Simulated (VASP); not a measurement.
Ag2O: stress against strain

Ag2O (cuprite, Pn-3m, 17.366 Å³/atom and stress up to 0.19 GPa in the relaxed cell, cube axes along x, y and z) under a strain ε along a cube axis (axis z), the other axes held. PBEsol in VASP (plane waves, PAW), 600 eV, 8×8×8 Γ-centred mesh, Methfessel-Paxton smearing 0.10 eV; ions are relaxed, or left where forces stay under 0.02 eV/Å, within the symmetry of each cell. Stress is positive for a compressed cell.

Here s stands for strain and y for stress zz.

| strain (%) | stress zz (GPa) |
|---|---|
| -1.50 | 1.17 |
| -1.00 | 0.71 |
| -0.50 | 0.25 |
| 0.00 | -0.19 |
| 0.50 | -0.63 |
| 1.00 | -1.06 |
| 1.50 | -1.48 |
| 3.00 | ? |

Fit y of the 7 rows that show it with a straight line. Means: s 0, y -0.176. About the means, the sum of products is -6.1850 and the sum of squares of s is 7.0000; the slope is their ratio. Least squares gives y = -0.176 - 0.8836·s. Residuals (row less fit): 0.021, 0.002, -0.016, -0.014, -0.012, 0.000, 0.021; standard error 0.017 (degrees of freedom: 5). The slope gives the elastic constant C11 = 88.4 ± 0.7 GPa (± standard error of the fit, which holds the terms cut off).

What does the fit predict for y at s = 3.00, and how far is the calculated value from it?

y = -0.176 - 0.8836 × 3.0 = -2.827 GPa. The calculation gives -2.71 GPa, 0.117 GPa above the prediction (3.0 % of the range of y in the table). The row lies outside the fitted rows, so this is an extrapolation. From the scatter of the fitted rows alone, a prediction at this place has a standard error of 0.027 GPa, so the miss is 4.3 times that.

A polynomial of degree 2 through the 12 other runs of the series gives -2.70 there, so most of the miss is curvature that the fit leaves out. This level leaves no gap over 0.05 eV at strain -1.50, -1.00, -0.50, 0.00, 0.50, 1.00, 1.50, 3.00 %. The primitive cell can neither tilt nor turn polar against its symmetry, as such crystals can under strain. Rows are the converged runs of the series near zero and its far end, less any whose ions stayed unrelaxed beside relaxed ones; series whose fitted rows scatter by over a few per cent of the range, as at a crossing or softening among them, aren't shown in this form. Most that stay on the fit to the last digits aren't either.
